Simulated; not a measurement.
Step 2 of the relaxation of Ag interstitial in Bi2Te3, charge +1: positions (Å) and forces (eV/Å). These are PBE-D3(BJ), PAW (plane waves to 420 eV) values and carry that method's errors. 2×2×1 Γ-centred k-points, no spin polarisation. The relaxation began from host sites, with small random moves. Other starts of this defect can end lower.

```
136
Lattice="13.1622 0.0000 0.0000 -6.5811 11.3988 0.0000 0.0000 0.0000 30.2792" Properties=species:S:1:pos:R:3:forces:R:3 pbc="T T T"
Bi     0.0019     0.0014    12.1097   -0.0053   -0.0090    0.0208
Bi    -0.0023     0.0016    18.1674    0.0079    0.0017   -0.0128
Bi    -0.1126     2.6285     2.1038   -0.2779    0.0633    0.1261
Bi     0.0019     2.5362     8.0797   -0.0115   -0.0010    0.0091
Bi     2.1896     1.2671    22.2016    0.0047    0.0090    0.0057
Bi     2.2283     1.2587    28.1318   -0.0792    0.0309   -0.2534
Te    -0.0773    -0.0809    -0.0566   -0.2255   -0.0188    0.0206
Te    -0.0023     0.0060     6.3414    0.0107   -0.0004   -0.0077
Te    -0.0042     0.0003    23.9392    0.0106    0.0094    0.0058
Te    -0.0040     2.5298    13.8453    0.0097    0.0055    0.0036
Te    -0.0059     2.5358    20.1879    0.0135    0.0020   -0.0016
Te     0.0028     2.5361    26.5193   -0.0561    0.0120   -0.1369
Te     2.2062     1.3028     3.8172   -0.0091   -0.0896   -0.0606
Te     2.1893     1.2676    10.0933    0.0194   -0.0075   -0.0163
Te     2.1965     1.2647    16.4318   -0.0228    0.0142   -0.0032
Bi    -2.1953     3.7989    12.1101    0.0139   -0.0148    0.0220
Bi    -2.2000     3.7985    18.1593    0.0035    0.0134    0.0173
Bi    -2.2000     6.3383     2.0224   -0.0138    0.0050   -0.0128
Bi    -2.1903     6.3365     8.0751   -0.0075   -0.0092    0.0017
Bi     0.0021     5.0666    22.2093   -0.0060    0.0036   -0.0079
Bi    -0.0169     5.0662    28.2365    0.0810    0.0476    0.0232
Te    -2.2001     3.8082    -0.0080   -0.0249    0.0084    0.0433
Te    -2.1880     3.8019     6.3388   -0.0114    0.0046    0.0003
Te    -2.1914     3.8007    23.9453   -0.0162   -0.0067   -0.0166
Te    -2.1941     6.3289    13.8474    0.0008    0.0028    0.0105
Te    -2.1948     6.3383    20.1912    0.0032   -0.0140   -0.0066
Te    -2.1942     6.3376    26.5198   -0.0788   -0.0406   -0.1107
Te    -0.0033     5.0934     3.7737   -0.0255    0.1590    0.1906
Te     0.0015     5.0685    10.0965   -0.0062   -0.0016   -0.0279
Te    -0.0017     5.0632    16.4358    0.0063    0.0100   -0.0143
Bi    -4.3861     7.5970    12.1198    0.0019    0.0115   -0.0145
Bi    -4.3890     7.6016    18.1652   -0.0020   -0.0133   -0.0024
Bi    -4.3907    10.0131     2.0654    0.0194   -0.2268    0.2115
Bi    -4.3934    10.1333     8.0736    0.0094   -0.0130    0.0160
Bi    -2.1903     8.8658    22.2096   -0.0219    0.0018   -0.0092
Bi    -2.1871     8.8433    28.2410    0.0390    0.0674    0.0366
Te    -4.3820     7.5956    -0.0018   -0.0158   -0.0332    0.0151
Te    -4.3923     7.5989     6.3415    0.0108   -0.0031   -0.0034
Te    -4.3864     7.6021    23.9456   -0.0052   -0.0174   -0.0242
Te    -4.3898    10.1313    13.8455    0.0072    0.0038    0.0062
Te    -4.3863    10.1357    20.1847   -0.0099   -0.0127    0.0192
Te    -4.3874    10.1220    26.5180    0.0134   -0.0971   -0.1594
Te    -2.1829     8.8641     3.7687    0.0562   -0.1011    0.1286
Te    -2.1898     8.8678    10.0862   -0.0106   -0.0066   -0.0024
Te    -2.1992     8.8661    16.4321    0.0121    0.0006   -0.0164
Bi     4.3902    -0.0043    12.1152   -0.0055    0.0128    0.0006
Bi     4.3824    -0.0005    18.1614    0.0150    0.0064    0.0137
Bi     4.5433     2.5912     2.0916    0.0628    0.1350    0.1200
Bi     4.3908     2.5323     8.0802    0.0086   -0.0099    0.0110
Bi     6.5822     1.2653    22.2135    0.0040    0.0025   -0.0090
Bi     6.6020     1.2804    28.2459   -0.0302   -0.0772    0.0344
Te     4.4708    -0.0362    -0.0059    0.1964   -0.1432   -0.1195
Te     4.3872    -0.0046     6.3400   -0.0235    0.0288   -0.0054
Te     4.3845     0.0029    23.9382   -0.0037   -0.0027    0.0151
Te     4.3899     2.5293    13.8464    0.0042    0.0005    0.0090
Te     4.3890     2.5382    20.1880    0.0000   -0.0188    0.0091
Te     4.4070     2.5437    26.5101    0.0779    0.0440   -0.1551
Te     6.6057     1.2461     3.7794    0.1682   -0.0167    0.1501
Te     6.5868     1.2691    10.0927   -0.0045   -0.0083   -0.0168
Te     6.5811     1.2616    16.4308   -0.0030    0.0195   -0.0005
Bi     2.1961     3.7958    12.1176   -0.0094    0.0043    0.0149
Bi     2.1995     3.8020    18.1653   -0.0120   -0.0108   -0.0048
Bi     2.1971     6.3568     2.0425   -0.0009    0.0003   -0.0886
Bi     2.1950     6.3325     8.0715    0.0013    0.0046    0.0447
Bi     4.3894     5.0679    22.2046   -0.0060   -0.0066    0.0192
Bi     4.4094     5.0786    28.2440   -0.0670    0.0226    0.0027
Te     2.1907     3.9359    -0.0256    0.0256    0.1728   -0.0842
Te     2.1983     3.7972     6.3437   -0.0093   -0.0002   -0.0097
Te     2.1905     3.8006    23.9433    0.0223    0.0013   -0.0168
Te     2.1948     6.3285    13.8514   -0.0066    0.0108   -0.0089
Te     2.1920     6.3339    20.1924    0.0021   -0.0078   -0.0104
Te     2.1972     6.3378    26.5233   -0.0127   -0.0050   -0.0122
Te     4.3862     5.0888     3.7657    0.0647    0.0963    0.1584
Te     4.3838     5.0629    10.0949    0.0165    0.0065   -0.0171
Te     4.3916     5.0639    16.4281   -0.0114    0.0113    0.0033
Bi    -0.0034     7.5966    12.1203    0.0125   -0.0006    0.0071
Bi    -0.0010     7.6025    18.1598    0.0012   -0.0114    0.0059
Bi     0.0201    10.1103     2.0430   -0.0172    0.0325   -0.1054
Bi     0.0009    10.1373     8.0726    0.0098   -0.0155    0.0286
Bi     2.1883     8.8670    22.2021    0.0086   -0.0016    0.0154
Bi     2.1936     8.8676    28.2608    0.0038    0.0014   -0.0162
Te    -0.0031     7.5993     0.0038   -0.0005   -0.0061    0.0056
Te     0.0044     7.5985     6.3361   -0.0108    0.0185    0.0197
Te    -0.0025     7.5991    23.9421    0.0124    0.0038    0.0139
Te    -0.0032    10.1307    13.8480    0.0137    0.0010    0.0109
Te    -0.0003    10.1333    20.1933   -0.0068    0.0019   -0.0126
Te     0.0039    10.1356    26.5258   -0.0043   -0.0037   -0.0268
Te     2.1932     8.8749     3.7605    0.0340   -0.0090    0.1982
Te     2.1936     8.8689    10.0898   -0.0073   -0.0134   -0.0338
Te     2.1958     8.8624    16.4292   -0.0099    0.0162   -0.0006
Bi     8.7801    -0.0022    12.1207   -0.0122    0.0105    0.0204
Bi     8.7691    -0.0013    18.1635    0.0192   -0.0006   -0.0090
Bi     8.7866     2.5346     2.0231   -0.0377   -0.0031   -0.0274
Bi     8.7783     2.5318     8.0649   -0.0041    0.0112    0.0187
Bi    10.9677     1.2673    22.2005   -0.0077   -0.0015    0.0206
Bi    10.9522     1.2827    28.2414    0.0347   -0.0774    0.0354
Te     8.7734     0.0070    -0.0018    0.0077   -0.0099    0.0265
Te     8.7810    -0.0017     6.3366   -0.0106   -0.0044    0.0140
Te     8.7770    -0.0046    23.9439   -0.0036    0.0160   -0.0054
Te     8.7796     2.5328    13.8532   -0.0077   -0.0041   -0.0123
Te     8.7748     2.5302    20.1936   -0.0086    0.0091   -0.0154
Te     8.7669     2.5319    26.5249    0.0303    0.0908   -0.1296
Te    10.9500     1.2574     3.7731   -0.0791    0.0018    0.1496
Te    10.9661     1.2613    10.0905   -0.0011    0.0212   -0.0142
Te    10.9671     1.2703    16.4313   -0.0070   -0.0214    0.0020
Bi     6.5875     3.7996    12.1206   -0.0133   -0.0055    0.0051
Bi     6.5798     3.8025    18.1634    0.0109   -0.0210   -0.0055
Bi     6.5817     6.3351     2.0238    0.0052    0.0047   -0.0203
Bi     6.5824     6.3261     8.0755   -0.0094    0.0028    0.0031
Bi     8.7813     5.0665    22.2057   -0.0153    0.0055    0.0228
Bi     8.7731     5.0693    28.2567    0.0030    0.0021   -0.0897
Te     6.5840     3.8079    -0.0071    0.0726    0.0239    0.0246
Te     6.5764     3.7957     6.3363    0.0112    0.0055    0.0057
Te     6.5837     3.7970    23.9451    0.0071    0.0252   -0.0301
Te     6.5853     6.3348    13.8488   -0.0233    0.0027   -0.0021
Te     6.5801     6.3332    20.1850    0.0041   -0.0030    0.0229
Te     6.5799     6.3277    26.5133    0.0721   -0.0480   -0.1180
Te     8.7701     5.0635     3.7563    0.0148    0.0158    0.0279
Te     8.7778     5.0621    10.0886   -0.0093    0.0127   -0.0238
Te     8.7722     5.0671    16.4262    0.0001    0.0101    0.0094
Bi     4.3845     7.6013    12.1151    0.0110   -0.0148    0.0294
Bi     4.3899     7.6005    18.1623   -0.0087   -0.0167    0.0006
Bi     4.3798    10.1299     2.0423   -0.0093    0.0027   -0.1288
Bi     4.3868    10.1291     8.0806    0.0073   -0.0048    0.0059
Bi     6.5769     8.8673    22.2126    0.0184   -0.0097   -0.0157
Bi     6.5787     8.8373    28.2385   -0.0334    0.0399   -0.0017
Te     4.3851     7.5989     0.0039    0.0077    0.0065    0.0127
Te     4.3840     7.5977     6.3405    0.0164    0.0069    0.0094
Te     4.3842     7.6032    23.9394    0.0005   -0.0103    0.0128
Te     4.3927    10.1325    13.8505   -0.0086   -0.0021   -0.0055
Te     4.3887    10.1285    20.1915   -0.0071    0.0126   -0.0027
Te     4.3857    10.1368    26.5255   -0.0034   -0.0165   -0.0207
Te     6.5641     8.8653     3.7641   -0.0474   -0.0956    0.1558
Te     6.5769     8.8612    10.0883    0.0162   -0.0008   -0.0029
Te     6.5771     8.8657    16.4324    0.0124    0.0131   -0.0059
Ag     2.1625     1.3072     0.8873    0.0697   -0.0191   -0.1181
```

The cell's energy here lies 0.17 eV above the relaxed end, reached after 7 steps.
